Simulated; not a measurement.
Consider this model of amorphous Hf18O35H. The frame is taken from the quench, at a set temperature of 300 K (mean kinetic temperature of the stretch 415 K), run with the CHGNet potential and a short-range wall. O atoms were pushed apart under 1.9 Å during the dynamics, to hinder bonds among them. The volume is set by the preparation, not predicted. It is a model cell: composition and starting density were chosen by hand, and all elements were melted together. Formal charges leave 3 electrons over. The stretch lasted under a few ps.

```xyz
54
Lattice="8.8401 0.0000 0.0000 0.0000 8.8401 0.0000 0.0000 0.0000 8.8401" Properties=species:S:1:pos:R:3 pbc="T T T"
Hf     8.3818     6.2241     1.5430
Hf     5.5478     7.7968     0.4755
Hf     0.1059     8.3248     7.9202
Hf     2.7599     7.1650     6.6878
Hf     0.2616     0.6172     3.1144
Hf     5.7286     8.0560     6.0327
Hf     2.8246     0.7897     1.2455
Hf     6.2519     1.9989     8.7362
Hf     2.8452     6.8393     3.3090
Hf     1.3659     4.2730     7.9156
Hf     8.1976     2.6979     6.1952
Hf     0.7639     3.6862     2.5032
Hf     8.4696     6.2210     4.9507
Hf     3.9123     3.6356     1.2238
Hf     6.1783     1.8036     3.1930
Hf     3.2407     1.5593     4.6359
Hf     4.8509     4.4618     6.5306
Hf     5.8959     5.0754     3.3928
O      3.8446     5.7986     5.3841
O      7.5749     7.1929     0.0295
O      6.4915     3.4235     7.2510
O      5.7023     0.2818     7.7272
O      6.0976     3.4379     4.4583
O      8.1266     1.3057     4.8276
O      5.0524     6.7688     7.4938
O      1.5482     6.8256     5.1125
O      8.8149     4.4336     0.5844
O      3.9322     1.9073     2.7601
O      3.7636     7.9421     1.6264
O      7.8120     7.7384     6.3161
O      1.3207     2.5406     6.9271
O      2.1600     0.2009     7.6960
O      1.5826     2.5771     4.0056
O      8.4196     7.6441     3.2311
O      1.5338     5.6922     2.3301
O      8.0125     5.0274     3.2279
O      3.4263     4.4911     8.1477
O      7.9978     1.3421     7.7391
O      5.7454     0.3308     4.3227
O      4.1278     1.7985     0.1181
O      1.3128     6.4547     7.9948
O      5.8237     3.4397     1.5100
O      8.2164     2.2811     2.3520
O      4.0530     2.8531     5.8737
O      6.3063     6.1845     4.9228
O      2.1646     8.8283     3.4839
O      8.8327     4.6987     6.2500
O      6.2155     6.2265     1.7446
O      3.9906     5.1277     2.6790
O      2.0299     2.8979     1.2069
O      3.7506     8.6491     5.6360
O      6.3407     0.5614     1.5039
O      0.8280     0.0359     1.1221
H      1.9586     1.1194     7.3669
```

Level of theory: PBE, scalar-relativistic without spin-orbit coupling (plane waves to 420 eV, PAW). Sampling: the zone centre alone; Fermi-Dirac width 0.02 eV; collinear spin, started from a total moment of 1 μB (at the end a net moment of 1.0 μB, with unpaired spins of both signs, a broken-symmetry state; no other order was tried).

Problem. What static pressure (without the ions' kinetic part) does the frame have on this sampling and cutoff?

Solution. 4.21 GPa

Problem. Which atoms bear the largest forces, and how large is the r.m.s. force component?

Solution. Hf18 (2.38 eV/Å along [-0.48, 0.37, -0.80]), Hf2 (2.06 eV/Å along [0.27, -0.90, 0.35]), O42 (1.99 eV/Å along [0.82, -0.52, 0.26]), Hf6 (1.96 eV/Å along [0.74, -0.29, -0.61]), Hf7 (1.95 eV/Å along [-0.92, -0.17, -0.34]), O29 (1.95 eV/Å along [0.47, -0.88, -0.01]), O45 (1.88 eV/Å along [0.35, 0.53, 0.77]), Hf9 (1.82 eV/Å along [-0.05, -0.79, 0.61]). The r.m.s. component is 0.70 eV/Å.
